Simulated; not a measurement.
Defect: interstitial Ge in rhombohedral GeTe, charge state +2. The step: a concerted move, in which Ge travels most; the atom moves 3.01 Å along (0.30, -0.39, 0.15) of the unit cell; the moving atom starts with neighbours 2 Ge at 2.70, Ge at 2.79; Te at 2.63, Te at 2.95, Te at 3.04, Te at 3.37 Å and ends with Ge at 2.62, Ge at 2.83, Ge at 3.12, Ge at 3.16; Te at 2.78, Te at 2.86, Te at 2.88, Te at 3.24 Å. A PBE band (plane-wave PAW, one k-point at (0.125, 0.250, 0.250), 54 host sites, 58 SCF runs with any check of the saddle's order, static, no finite-size correction) gives a forward barrier of 0.50 eV. The saddle point's order was not checked. The charge state is imposed; whether it is stable for some Fermi level was not computed. Sites that were not tried may lie lower. The start lies 0.38 eV above the lowest site run (PBE).

Single points at the band's start and saddle point can refine it. Rough cost of one point, in units of the band's mean SCF on the same machine:

| Level | Cost of one point |
|---|---|
| PBE, a 2×2×2 k-point mesh shifted by half a step along c | about 5 |
| r2SCAN at 500 eV, one k-point at (0.125, 0.250, 0.250) | about 3 |

**Question.** Which of these move the barrier by more than 0.1 eV, and how far does each move it?

**Answer.** PBE, a 2×2×2 k-point mesh shifted by half a step along c: -0.06 eV; r2SCAN at 500 eV, one k-point at (0.125, 0.250, 0.250): +0.12 eV. Each functional is compared with PBE at the same k-points.

The program is a first-principles code.
